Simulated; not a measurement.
A user runs the unnamed code on HfFe2 (Fd-3m, 6 atoms in the cell) and asks whether the run is sound. The aim is a self-consistent single point with DFT, PBEsol, plane waves, default PAW files made with PBE.

Cell that was meant: a = 4.9631 Å, b = 4.9631 Å, c = 4.9631 Å, α = 60.00°, β = 60.00°, γ = 60.00°.

Part of the input:

```yaml
  occupations:
    method: methfessel_paxton
    width: 0.1
  convergence:
    dr2_threshold: 1.0e-01 eV
output:
  forces: true
  eigenvalues: true
```

Log, with long lists cut:

```
   [... lines left out ...]
PAW frozen core: Fe, regenerated for the run's functional, and the local potential with it
Initial density: superposition of atomic densities (chi_scale 0.1, normalization cell)
Starting moments: Σ|m| = 18 μB on 6 of 6 sites
Initial wavefunctions: pseudopotential atomic-orbital guess
Eigensolver: davidson
Functional: x = pbesol(κ = 0.804, μ = 0.12345679012345678), c = pbesol(β = 0.046)
SCF iter   1: F=—  HF=-48997.609603 eV  |F-HF|=—  |Δ(HF+E_count)|=         —  Δρ=2.03e-1 (↑2.03e-1 ↓1.10e-1)  dr2=7.98e0  dr2_m=1.85e1  M=7.387 μB ∫|m|=8.316 μB  β_m=0.30  ethr=3.10e-3  ⟨swp⟩=5.2  Hψ=8005  notcnv=0  defer=57
Mixer restart at iter 1: flushing history
all-band conjugate gradients solve this SCF's bands
preconditioner: auto → Kerker (q_TF=auto, 2.865 Å⁻¹)
   [... lines left out ...]
Mixer restart at iter 10: flushing history
iteration 10: the input's own smearing fills from here on; a Gaussian of 0.1 eV has filled iterations ahead of it
SCF iter  11: F=-48993.514045 eV  HF=-48993.517415 eV  |F-HF|=3.37e-3  |Δ(HF+E_count)|=   3.26e-4  S|Δr|=    0.00e0  Δρ=1.11e-3 (↑1.11e-3 ↓9.14e-4)  dr2=3.36e-3  dr2_m=1.03e-5  M=6.448 μB ∫|m|=8.882 μB  ethr=6.49e-9  ⟨swp⟩=6.5  Hψ=12783  notcnv=0
SCF 1 converged in 11 iterations: F = -48993.514045 eV  dr2 = 3.36e-3
solved again in the potential of the output density, not every published eigenvalue holds within its bar …
   [... lines left out ...]
WARN: the starting moments were not kept: 2 of 6 ended reversed and 4 kept their direction, counting a site from 0.1 μB …
Absolute magnetization: 8.8861 μB (∫|ρ↑−ρ↓|, with the PAW one-centre terms)
Free energy (F): -48993.514045 eV
Fermi energy:    19.910434 eV
   [... lines left out ...]
   [... zero for the other atoms too ...]
--- Stress (GPa, compression-positive) ---
       -9.798105      -0.000000      -0.000000
        0.000000      -9.798105       0.000000
        0.000000       0.000000      -9.798105
  P = ⅓ Tr σ = -9.7981 GPa (-97.981 kbar)
  The stress holds the Pulay correction. Without it, at fixed plane waves, as pw.x and ABINIT print it: P = -9.8834 GPa
```

Task: Can these results be used? Check the input.

Result: The results are close to the sound ones and would serve for rough work. The doubtful point is a convergence threshold that is too loose. A loop that stops early leaves an energy error of second order in the density error, but errors of first order in forces and stress. The run converged in 11 iterations without an error; against the sound input the free energy is nearly the same (within 1 meV/atom), the pressure goes from -9.66 to -9.80 GPa and the size of the net moment stays at 1.07 μB/atom.

The sound input it was made from differs as follows (other fixes are possible):
```diff
-  convergence:
-    dr2_threshold: 1.0e-01 eV
```

With that input, the run converged in 15 iterations: free energy E − TS (on the zero of these files) -48993.5171 eV; Fermi level (on the code's own zero) 19.90 eV; pressure -9.66 GPa; size of the cell's spin moment 6.44 μB (DFT, PBEsol, plane waves, default PAW files made with PBE).

On the sound input: the starting cell comes from a database of computed structures (which also holds hypothetical and non-ambient phases and stackings), without a prior relaxation at this level. The magnetic order is the one reached from the typed start; others were not searched systematically. The program warned that a starting moment was not kept. With a pressure of about -10 GPa the cell is away from its equilibrium volume at this level. The unnamed code's pressure includes its estimate of the finite-basis (Pulay) stress.

Keys are those of the unnamed code.
